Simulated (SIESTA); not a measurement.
Worked example: self-consistent single point of In (I4/mmm, 1 atom in the cell) in SIESTA.

Method of the run: GGA PBE, numerical atomic orbitals DZP, PseudoDojo PBE standard norm-conserving potentials (rewritten from UPF to PSML) (SIESTA).

```yaml
crystal:
  lattice:
    - [-1.62987, 1.62987, 2.48243]
    - [1.62987, -1.62987, 2.48243]
    - [1.62987, 1.62987, -2.48243]
  atoms:
    - { symbol: In, position: [0.00000, 0.00000, 0.00000] }
```

Reference input (self-consistent single point, DFT, GGA PBE, numerical atomic orbitals DZP, PseudoDojo PBE standard norm-conserving potentials (rewritten from UPF to PSML)): XC.functional = GGA; XC.authors = PBE; potentials = PseudoDojo PBE standard; PAO.BasisSize = DZP; PAO.EnergyShift = 0.005 Ry; MeshCutoff = 300 Ry; kgrid.MonkhorstPack = 10 10 10; OccupationFunction = FD; ElectronicTemperature = 1160.45 K; MaxSCFIterations = 150; SCF.Mixer.Method = Pulay; SCF.Mixer.Weight = 0.1. This run's input differs from it in these lines:

```diff
@@ -26,8 +26,8 @@
 %block kgrid.MonkhorstPack
-   10   0   0  0.0
-    0  10   0  0.0
-    0   0  10  0.0
+   15   0   0  0.0
+    0  15   0  0.0
+    0   0  15  0.0
 %endblock kgrid.MonkhorstPack
 OccupationFunction           FD
-ElectronicTemperature        1160.45 K
+ElectronicTemperature        3481.36 K
```

Output, abridged:

```
        iscf     Eharris(eV)        E_KS(eV)     FreeEng(eV)     dDmax    Ef(eV) dHmax(eV)
   scf:    1    -1805.983976    -1807.633670    -1807.770756  0.813938 -3.857931  2.446898
   scf:    2    -1807.702682    -1807.668675    -1807.805929  0.067310 -3.885704  2.077498
   scf:    3    -1807.812457    -1807.754542    -1807.892920  0.349480 -4.040006  0.033157
   scf:    4    -1807.752649    -1807.753725    -1807.892214  0.031313 -4.063574  0.183766
   scf:    5    -1807.755207    -1807.754576    -1807.892928  0.031730 -4.056542  0.002466
   scf:    6    -1807.754579    -1807.754577    -1807.892928  0.000287 -4.056485  0.000868
mix: Pulay -- inversion failed, > SVD [rank/size] 2 / 5
   scf:    7    -1807.754579    -1807.754578    -1807.892928  0.000147 -4.056449  0.000026
mix: Pulay -- inversion failed, > SVD [rank/size] 2 / 6
   scf:    8    -1807.754578    -1807.754578    -1807.892928  0.000003 -4.056448  0.000007
SCF Convergence by DM+H criterion
max |DM_out - DM_in|         :     0.0000032670
max |H_out - H_in|      (eV) :     0.0000068139
SCF cycle converged after 8 iterations

Using DM_out to compute the final energy and forces

siesta: E_KS(eV) =            -1807.7546

siesta: E_KS - E_eggbox =     -1807.7546

siesta: Atomic forces (eV/Ang):
     1   -0.000000    0.000000    0.000000
   Tot   -0.000000    0.000000    0.000000
   Max    0.000000
   Res    0.000000    sqrt( Sum f_i^2 / 3N )
   Max    0.000000    constrained

Stress tensor Voigt[x,y,z,yz,xz,xy] (kbar):      -24.16      -24.16      -24.25        0.30        0.30        0.19
(Free)E + p*V (eV/cell)    -1807.4947
Target enthalpy (eV/cell)    -1807.8929

siesta: Program's energy decomposition (eV):
siesta: FreeEng =     -1807.892928

siesta: Stress tensor (static) (eV/Ang**3):
siesta:    -0.015080    0.000119    0.000186
siesta:     0.000119   -0.015080    0.000186
siesta:     0.000186    0.000186   -0.015136

siesta: Cell volume =         26.378174 Ang**3

siesta: Pressure (static):
siesta:                Solid            Molecule  Units
siesta:           0.00016445          0.00016445  Ry/Bohr**3
siesta:           0.01509875          0.01509875  eV/Ang**3
siesta:          24.19086434         24.19086434  kBar
```

The run converged in 8 iterations. Against the reference run the free energy falls by 56.5 meV/atom and the pressure goes from 2.04 to 2.42 GPa.

The starting cell has typed, rounded lattice constants, without a prior relaxation at this level. Its lattice was rescaled by up to half a per cent. Values carry the incompleteness of an atom-centred basis.

Cost on one core of a shared machine: roughly 50 s.
